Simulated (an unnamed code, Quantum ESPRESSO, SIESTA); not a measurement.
# AlNi₆Pd (P4/mmm, 8 atoms in the cell) computed with different codes at matched settings

Self-consistent single point.

```xyz
8
Lattice="3.6097 0.0000 0.0000 0.0000 3.6097 0.0000 0.0000 0.0000 7.2654" Properties=species:S:1:pos:R:3 pbc="T T T"
Al     0.0000     0.0000     0.0000
Ni     1.8049     1.8049     0.0000
Ni     1.8049     1.8049     3.6327
Ni     1.8049     0.0000     1.7426
Ni     1.8049     0.0000     5.5228
Ni     0.0000     1.8049     1.7426
Ni     0.0000     1.8049     5.5228
Pd     0.0000     0.0000     3.6327
```
Moments meant for the start (each program seeds them in its own way; μB, in the order of the atoms Al Ni Ni Ni Ni Ni Ni Pd): 0.0 2.0 0.0 2.0 2.0 2.0 2.0 0.0.

Shared settings, as the unnamed code writes them: kpoints.mp_grid.grid = 7 7 4; scf.occupations.method = gaussian; scf.occupations.width = 0.1 eV. Potentials and cutoffs stand in the table.

| code | model | pressure (GPa) | largest force (eV/Å) | size of the net moment (μB/atom) | cutoff |
|---|---|---|---|---|---|
| Quantum ESPRESSO | PBEsol, GBRV 1.5 ultrasoft (PBESOL) pseudopotentials | -10.07 | 0.238 | 0.28 | 50 Ry |
| unnamed code | PBEsol, PAW files made with PBE | -10.27 | 0.242 | 0.26 | default |
| SIESTA | GGA PBEsol, numerical atomic orbitals DZP, PseudoDojo PBEsol standard norm-conserving potentials (rewritten from UPF to PSML) | -12.91 | 0.313 | 0.28 | grid 300 Ry |

The starting moments of 2 μB are far above what nickel keeps in a metal: in the unnamed code's run the nickel moments settle near 0.4 μB, and all three programs end at a similar net moment.

The spread over the programs that give each value: pressure within 2.84 GPa; largest force within 0.075 eV/Å; size of the net moment within 0.02 μB/atom.

SIESTA uses small atom-centred bases, whose incompleteness enters pressures, forces and empty levels differently from a plane-wave cutoff. The unnamed code's pressure is given at a fixed set of plane waves, as the other plane-wave codes print theirs; with its correction for the finite basis it is -10.20 GPa. In the pressure, SIESTA (by 2.74) lies more than 1 GPa from the median of the plane-wave programs.

On the base mesh (5 5 3) the same programs gave: the unnamed code pressure -9.90 GPa; Quantum ESPRESSO pressure -9.70 GPa; SIESTA pressure -12.52 GPa.

The values differ from the base mesh's, so the mesh still matters here: the table compares the programs at equal settings.

The starting cell comes from a database of computed structures (which also holds hypothetical and non-ambient phases and stackings), without a prior relaxation at this level. Its lattice was rescaled by a random factor within 2.5 % of one.

Keys are those of the unnamed code.
